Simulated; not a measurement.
# CsSnBr3, element substitutions

The parent structure is CsSnBr3 in the cubic perovskite structure (space group Pm-3m, No. 221; a = 5.8964 Å).

Each row replaces one element on all its sites; cell and atoms are relaxed.

Level of theory: DFT with PBE, PAW potentials and a 420 eV plane-wave cutoff, no spin-orbit coupling.

| variant | band gap | density | shortest interatomic distance |
|---|---|---|---|
| base | 0.65 eV | 3.98 g/cm³ | 2.948 Å |
| Cs → Li | … | 3.08 g/cm³ | 2.910 Å |
| Cs → Ba | zero | 4.08 g/cm³ | … |
| Br → Au | zero | 8.78 g/cm³ | 2.711 Å |

Question: Complete the table.

Answer: 
- Cs → Li, band gap: 0.50 eV
- Cs → Ba, shortest interatomic distance: 2.932 Å

Whether these cells are dynamically stable was not tested. As relaxed here, LiSnBr3, BaSnBr3 and CsSnAu3 are hypothetical phases, not in the database extracts checked. The final runs are not spin-polarised. An odd electron count without spin: BaSnBr3. Many cubic perovskites are stable only at high temperature; tilts and polar distortions were not tested.
